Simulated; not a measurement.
```yaml
crystal:
  lattice:
    - [-4.29631, 4.29254, 4.29269]
    - [4.29254, -4.29631, 4.29269]
    - [4.29561, 4.29561, -4.29646]
  atoms:
    - { symbol: Zn, position: [0.99989, 0.25011, 0.75000] }
    - { symbol: Zn, position: [0.00144, 0.50144, 0.50025] }
    - { symbol: Mg, position: [0.99934, 0.74921, 0.24941] }
    - { symbol: Mg, position: [0.24950, 0.00050, 0.75000] }
    - { symbol: Zn, position: [0.00114, 0.99974, 0.00080] }
    - { symbol: Zn, position: [0.25026, 0.24886, 0.49920] }
    - { symbol: Mg, position: [0.24921, 0.49934, 0.24941] }
    - { symbol: Mg, position: [0.50050, 0.74950, 0.75000] }
    - { symbol: Mg, position: [0.24901, 0.74901, 0.99908] }
    - { symbol: Mg, position: [0.50099, 0.00099, 0.50092] }
    - { symbol: Mg, position: [0.50079, 0.25066, 0.25059] }
    - { symbol: Zn, position: [0.75011, 0.49989, 0.75000] }
    - { symbol: Zn, position: [0.49974, 0.50114, 0.00080] }
    - { symbol: Zn, position: [0.74886, 0.75026, 0.49920] }
    - { symbol: Mg, position: [0.75066, 0.00079, 0.25059] }
    - { symbol: Zn, position: [0.74856, 0.24856, 0.99975] }
    - { symbol: O, position: [0.49679, 0.75321, 0.25000] }
    - { symbol: O, position: [0.49660, 0.99660, 0.99992] }
    - { symbol: O, position: [0.49736, 0.24483, 0.74741] }
    - { symbol: O, position: [0.75000, 0.50000, 0.25000] }
    - { symbol: O, position: [0.49705, 0.49983, 0.49703] }
    - { symbol: O, position: [0.75017, 0.75295, 0.00297] }
    - { symbol: O, position: [0.74483, 0.99736, 0.74741] }
    - { symbol: O, position: [0.00000, 0.25000, 0.25000] }
    - { symbol: O, position: [0.74471, 0.24471, 0.49467] }
    - { symbol: O, position: [0.00529, 0.50529, 0.00533] }
    - { symbol: O, position: [0.00517, 0.75264, 0.75259] }
    - { symbol: O, position: [0.25321, 0.99679, 0.25000] }
    - { symbol: O, position: [0.99983, 0.99705, 0.49703] }
    - { symbol: O, position: [0.25295, 0.25017, 0.00297] }
    - { symbol: O, position: [0.25264, 0.50517, 0.75259] }
    - { symbol: O, position: [0.25340, 0.75340, 0.50008] }
```

The mixing enthalpy is taken against the end members in the rock salt type (which need not be the stable form of ZnO), relaxed in the same cell and mesh.

Computed with PBE (plane waves to 420 eV, PAW). Scalar-relativistic, without spin–orbit coupling; PBE gaps are too small against experiment. Its k-point mesh 3×3×3, Fermi–Dirac width 0.01 eV.

**Question.** Give the composition and order of this alloy cell, and its volume, bond lengths, mixing enthalpy and gap.

**Answer.** A 32-atom cell of (Mg,Zn)O started in the rock salt structure, site fractions Mg 0.500, Zn 0.500, short-range order -0.08 in the first shell of the mixed sites (0 is random, a negative value favours unlike neighbours), space group C2/m at the end, a special quasirandom structure (SQS), which stands in for the random alloy.
- volume per atom = 9.89 Å³
- O–Zn bonds = 2.159 Å on average, from 2.144 to 2.180 (48)
- Mg–O bonds = 2.135 Å on average, from 2.120 to 2.151 (48)
- mixing enthalpy per site of the mixed sublattice = -9 meV
- departure of the mean lattice parameter from Vegard's line = under 0.15 %, inside the noise of the relaxations
- PBE gap over the mesh and listed points off it = 1.86 eV
